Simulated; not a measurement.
```yaml
crystal:
  lattice:
    - [-5.30563, 5.33096, 5.33519]
    - [5.30563, -5.33096, 5.33519]
    - [5.30336, 5.32869, -5.33519]
  atoms:
    - { symbol: Ga, position: [0.00868, 0.24936, 0.71651] }
    - { symbol: Ga, position: [0.02474, 0.49805, 0.52472] }
    - { symbol: Ga, position: [0.00543, 0.74729, 0.25016] }
    - { symbol: Ga, position: [0.24549, 0.96252, 0.74511] }
    - { symbol: Ga, position: [0.02586, 0.03120, 0.02640] }
    - { symbol: Ga, position: [0.22333, 0.25001, 0.47528] }
    - { symbol: Ga, position: [0.24647, 0.46897, 0.24496] }
    - { symbol: Ga, position: [0.47401, 0.75151, 0.75504] }
    - { symbol: Ga, position: [0.25480, 0.74945, 0.97360] }
    - { symbol: Ga, position: [0.49267, 0.99473, 0.49188] }
    - { symbol: Ga, position: [0.46741, 0.25038, 0.25489] }
    - { symbol: Ga, position: [0.74712, 0.50527, 0.74984] }
    - { symbol: Ga, position: [0.49723, 0.49656, 0.99605] }
    - { symbol: Ga, position: [0.75285, 0.75079, 0.50812] }
    - { symbol: Ga, position: [0.78284, 0.04217, 0.28349] }
    - { symbol: Ga, position: [0.75051, 0.25118, 0.00395] }
    - { symbol: P, position: [0.24493, 0.49566, 0.99187] }
    - { symbol: N, position: [0.24590, 0.73825, 0.74606] }
    - { symbol: P, position: [0.24640, 0.00441, 0.50253] }
    - { symbol: P, position: [0.48891, 0.23891, 0.00000] }
    - { symbol: N, position: [0.24220, 0.24985, 0.25394] }
    - { symbol: P, position: [0.48463, 0.49660, 0.73853] }
    - { symbol: P, position: [0.49078, 0.74078, 0.50000] }
    - { symbol: P, position: [0.75379, 0.00306, 0.00813] }
    - { symbol: P, position: [0.50078, 0.00529, 0.24511] }
    - { symbol: P, position: [0.75540, 0.24946, 0.74466] }
    - { symbol: P, position: [0.75188, 0.49387, 0.49747] }
    - { symbol: P, position: [0.01034, 0.76034, 0.00000] }
    - { symbol: P, position: [0.75480, 0.76074, 0.25534] }
    - { symbol: P, position: [0.01018, 0.00567, 0.75489] }
    - { symbol: N, position: [0.01158, 0.26158, 0.50000] }
    - { symbol: P, position: [0.00807, 0.49610, 0.26147] }
```

The mixing enthalpy is taken against the end members in the zinc blende type (which need not be the stable form of GaN), relaxed in the same cell and mesh.

Method: PBE (plane waves to 420 eV, PAW). Scalar-relativistic, without spin–orbit coupling; PBE gaps are too small against experiment. Its k-point mesh 3×3×3, Fermi–Dirac width 0.01 eV.

### Question
Give the composition and order of this alloy cell, and its volume, bond lengths, mixing enthalpy and gap.

### Answer
A 32-atom cell of Ga(P,N) started in the zinc blende structure, site fractions P 0.812, N 0.188, short-range order -0.09 among the nearest mixed sites of the first mixed sublattice (0 is random, a negative value favours unlike neighbours), space group C2 at the end.
```
Property                                                                                                Value
----------------------------------------------------------  -------------------------------------------------
volume per atom                                                                                      18.85 Å³
Ga–P bonds (within 1.22 times the sum of covalent radii)         2.370 Å on average, from 2.309 to 2.434 (52)
Ga–N bonds (within 1.22 times the sum of covalent radii)         2.061 Å on average, from 2.037 to 2.104 (12)
mixing enthalpy per site of the mixed sublattice                                                      187 meV
departure of the mean lattice parameter from Vegard's line  under 0.15 %, inside the noise of the relaxations
PBE gap over the mesh and listed points off it                                                        0.46 eV
```
